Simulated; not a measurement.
Starting structure for CH3 on the (000-1) surface of 4H silicon carbide (H on every top atom; a constructed slab, bottom: 1 H on 1 bottom sites), one in a cell of 33 Å², started at the site 'top H'.

```xyz
44
Lattice="6.1882 0.0000 0.0000 -3.0941 5.3591 0.0000 0.0000 0.0000 30.0000" Properties=species:S:1:pos:R:3 pbc="T T T"
Si     1.5470     0.8932    11.0627
Si     0.0000     3.5727    11.0627
Si     4.6411     0.8932    11.0627
Si     3.0941     3.5727    11.0627
C      0.0000     0.0000    11.6969
C     -1.5470     2.6796    11.6969
C      3.0941     0.0000    11.6969
C      1.5470     2.6796    11.6969
Si     0.0000     0.0000    13.5908
Si    -1.5470     2.6796    13.5908
Si     3.0941     0.0000    13.5908
Si     1.5470     2.6796    13.5908
C      0.0000     1.7864    14.2214
C     -1.5470     4.4659    14.2214
C      3.0941     1.7864    14.2214
C      1.5470     4.4659    14.2214
Si     0.0000     1.7864    16.1229
Si    -1.5470     4.4659    16.1229
Si     3.0941     1.7864    16.1229
Si     1.5470     4.4659    16.1229
C      0.0000     0.0000    16.7613
C     -1.5470     2.6796    16.7613
C      3.0941     0.0000    16.7613
C      1.5470     2.6796    16.7613
Si     0.0000     0.0000    18.6561
Si    -1.5470     2.6796    18.6561
Si     3.0941     0.0000    18.6561
Si     1.5470     2.6796    18.6561
C      1.5470     0.8932    19.2525
C      0.0000     3.5727    19.2525
C      4.6411     0.8932    19.2525
C      3.0941     3.5727    19.2525
H      1.5470     0.8932     9.5626
H      0.0000     3.5727     9.5626
H      4.6411     0.8932     9.5626
H      3.0941     3.5727     9.5626
H      1.5470     0.8932    20.3584
H      0.0000     3.5727    20.3584
H      4.6411     0.8932    20.3584
H      3.0941     3.5727    20.3584
C      1.5470     0.8932    21.4384
H      2.5770     0.8932    21.8084
H      1.0320     1.7852    21.8084
H      1.0320     0.0012    21.8084
```

These are PBE (plane waves to 420 eV, PAW) values and carry that method's errors.

Model: 44-atom slab, 10.8 Å thick at the start with caps and adatoms under the adsorbate (thin: gaps and levels are the slab's own), 4x4x1 mesh, Fermi-Dirac 0.01 eV, dipole correction, 20 atoms held, the rest relaxed; held to the start's symmetry, so lower structures may exist; spin-polarised, no spin-orbit, no U, no dispersion correction. Held atoms (counted from 1): 1, 2, 3, 4, 5, 6, 7, 8, 9, 10, 11, 12, 13, 14, 15, 16, 33, 34, 35, 36.

Q: Which atoms move most when this structure relaxes, how far, and what energy is gained?

A: the energy falls by 2.13 eV; the adsorbate took H from the surface and left as CH4. At the end no host atom lies within bonding distance. In PBE it is, or lies within 0.03 eV of, the lowest of the starts that converged. Moves over a fifth of the largest (Å, atoms counted from 1):

```
atom     Δx     Δy    Δz
----  -----  -----  ----
C41    0.00   0.00  1.69
H42    0.00  -0.06  1.69
H43    0.05   0.03  1.69
H44   -0.05   0.03  1.69
H37    0.00   0.00  1.68
```

Path of the relaxation:

| step | E − E_final (eV) |
|---|---|
| 1 | 2.127 |
| 3 | 0.616 |
| 4 | 0.333 |
| 6 | 0.092 |
| 8 | 0.016 |
| 10 | 0.002 |
| 11 | 0.000 |
| 13 | 0.000 |
